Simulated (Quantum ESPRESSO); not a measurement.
Quantum ESPRESSO run on K2CaH2S2O9 (P2_1/m, 32 atoms in the cell): self-consistent single point.

Method: LDA (PZ), GBRV 1.5 ultrasoft (LDA) pseudopotentials (plane waves; Quantum ESPRESSO).

```
CELL_PARAMETERS angstrom
      6.24243     0.00000     0.00000
      0.00000     7.14696     0.00000
     -2.38503     0.00000     9.45816
ATOMIC_POSITIONS crystal
  O  0.44950 0.25000 0.56550
  O  0.55050 0.75000 0.43450
  S  0.26660 0.25000 0.63730
  S  0.73340 0.75000 0.36270
  Ca 0.33250 0.25000 0.96797
  Ca 0.66750 0.75000 0.03203
  O  0.05330 0.25000 0.53050
  O  0.94670 0.75000 0.46950
  O  0.50180 0.25000 0.22490
  O  0.49820 0.75000 0.77510
  O  0.69380 0.08360 0.98150
  O  0.30620 0.58360 0.01850
  O  0.30620 0.91640 0.01850
  O  0.69380 0.41640 0.98150
  O  0.01910 0.25000 0.11830
  O  0.98090 0.75000 0.88170
  K  0.19560 0.00696 0.33610
  K  0.80440 0.50696 0.66390
  K  0.80440 0.99304 0.66390
  K  0.19560 0.49304 0.33610
  S  0.83910 0.25000 0.98930
  S  0.16090 0.75000 0.01070
  H  0.57100 0.15200 0.24900
  H  0.42900 0.65200 0.75100
  H  0.42900 0.84800 0.75100
  H  0.57100 0.34800 0.24900
  O  0.28160 0.08380 0.73080
  O  0.71840 0.58380 0.26920
  O  0.71840 0.91620 0.26920
  O  0.28160 0.41620 0.73080
  O  0.94050 0.25000 0.86640
  O  0.05950 0.75000 0.13360
```

Reference input (self-consistent single point, DFT, LDA (PZ), plane waves, GBRV 1.5 ultrasoft (LDA) pseudopotentials): ecutwfc = 40 Ry; ecutrho = 200 Ry; occupations = smearing; smearing = marzari-vanderbilt; degauss = 0.0099958 Ry; K_POINTS = automatic 3 2 2 0 0 0; conv_thr = 1e-09 Ry. This run's input differs from it in these lines:

```diff
@@ -20,3 +20,3 @@
 &electrons
-   conv_thr = 1.0d-9
+   conv_thr = 7.3e-04
 /
```

The program printed (abridged):

```
     Self-consistent Calculation

     iteration #  1     ecut=    40.00 Ry     beta= 0.70

     total energy              =   -1057.71546872 Ry
     estimated scf accuracy    <       6.48687925 Ry

     iteration #  2     ecut=    40.00 Ry     beta= 0.70

     total energy              =   -1060.29834555 Ry
     estimated scf accuracy    <       6.51371372 Ry

     iteration #  3     ecut=    40.00 Ry     beta= 0.70

     total energy              =   -1061.02909501 Ry
     estimated scf accuracy    <       0.35646807 Ry

   [... 2 blocks of this kind left out ...]

     iteration #  6     ecut=    40.00 Ry     beta= 0.70
     c_bands:  1 eigenvalues not converged
     c_bands:  1 eigenvalues not converged
     c_bands:  1 eigenvalues not converged

     total energy              =   -1061.31906488 Ry
     estimated scf accuracy    <       0.00879311 Ry

     iteration #  7     ecut=    40.00 Ry     beta= 0.70
     c_bands:  1 eigenvalues not converged
     c_bands:  1 eigenvalues not converged
     c_bands:  1 eigenvalues not converged
     c_bands:  1 eigenvalues not converged
     c_bands:  1 eigenvalues not converged
     End of self-consistent calculation

     the Fermi energy is     7.1941 ev

!    total energy              =   -1061.32227433 Ry
     estimated scf accuracy    <       0.00015975 Ry
     smearing contrib. (-TS)   =      -0.00000000 Ry
     internal energy E=F+TS    =   -1061.32227433 Ry

     convergence has been achieved in   7 iterations

     Forces acting on atoms (cartesian axes, Ry/au):

     atom    1 type  1   force =     0.01804900    0.00000000   -0.01249729
     atom    2 type  1   force =    -0.01804900    0.00000000    0.01249729
     atom    3 type  2   force =    -0.00082718    0.00000000    0.01903985
     atom    4 type  2   force =     0.00082718    0.00000000   -0.01903985
     atom    5 type  3   force =     0.00060314    0.00000000   -0.01088911
   [... 23 lines left out ...]
   [... lines left out ...]

     Total force =     1.483390     Total SCF correction =     0.038759

          total   stress  (Ry/bohr**3)                   (kbar)     P=       32.00
   0.00006696   0.00000000   0.00016920            9.85        0.00       24.89
   0.00000000   0.00068085   0.00000000            0.00      100.16        0.00
   0.00016920   0.00000000  -0.00009527           24.89        0.00      -14.01

   JOB DONE.
```

The run converged in 7 iterations. Against the reference run the free energy is nearly the same (within 1 meV/atom), the pressure moves little (3.26 to 3.20 GPa), the largest force goes from 16.377 to 16.41 eV/Å and the gap on the mesh moves little (5.340 to 5.332 eV). The smaller forces suffer more from the loose threshold: along x, the force on atom 1 is 0.46 eV/Å here and 0.36 eV/Å in the reference run.

The starting cell comes from a database of published, mostly measured structures (it also holds non-ambient and calculated ones), without a prior relaxation at this level. Its lattice was rescaled by a random factor within 2.5 % of one. The water molecules' O–H bonds are too short, as is common in X-ray structures, so large forces push the hydrogens outward and the water oxygens the other way (the largest, about 16 eV/Å, acts on the oxygens). These squeezed bonds also raise the pressure, so its 3 GPa doesn't show whether the cell is too small or too large at this level.

Cost on one core of a shared machine: roughly 5 min.
